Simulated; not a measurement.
The parent structure is AlCo in the CsCl type structure (space group Pm-3m, No. 221; a = 2.8239 Å; weakly magnetic (sensitive to the mesh)).

The other end (x = 1) is AlSn in the CsCl type structure (space group Pm-3m, No. 221; a hypothetical phase, not in the database extracts checked): 21.96 Å³/atom, gap zero; this end may not be an ambient phase.

Level of theory: r2SCAN, PAW, 500 eV (scalar-relativistic without spin-orbit coupling).

Before the change:

| Property | Result |
|---|---|
| Shortest interatomic distance | 2.446 Å |
| Band gap | zero |

The change: Sn replaces 50.0 % of the Co, ordered in a cell of 4 atoms (starting symmetry P4/mmm) and fully relaxed.

Tabulated Pauling electronegativity and covalent radius: Co 1.88, 1.26 Å; Sn 1.96, 1.39 Å.

Starting cell:

```xyz
4
Lattice="-3.2145 0.0000 0.0000 0.0000 -3.2145 0.0000 0.0000 0.0000 6.4291" Properties=species:S:1:pos:R:3 pbc="T T T"
Al     0.0000     0.0000     0.0000
Al     0.0000     0.0000     3.2145
Co    -1.6073    -1.6073     1.6073
Sn    -1.6073    -1.6073     4.8218
```

**Question.** What happens to the shortest interatomic distance, mixing energy and band gap?

**Answer.** The shortest interatomic distance increases by 0.0168 Å to 2.462 Å; the mixing energy amounts to +0.04 eV/atom (to 0.01 eV only: unlike meshes or grids) (against an end that may be hypothetical); the band gap remains zero.

Other magnetic orders, which the real material may have, were not ruled out. These are small ordered cells, not random alloys; other orderings at the same x differ. Stability against distortions was not tested. Starting moments died away, wholly or in part, for the base; another magnetic solution may exist. Under x(Sn) = 0.5, 4 atoms, P4/mmm the cell changed shape so far that it is another structure.
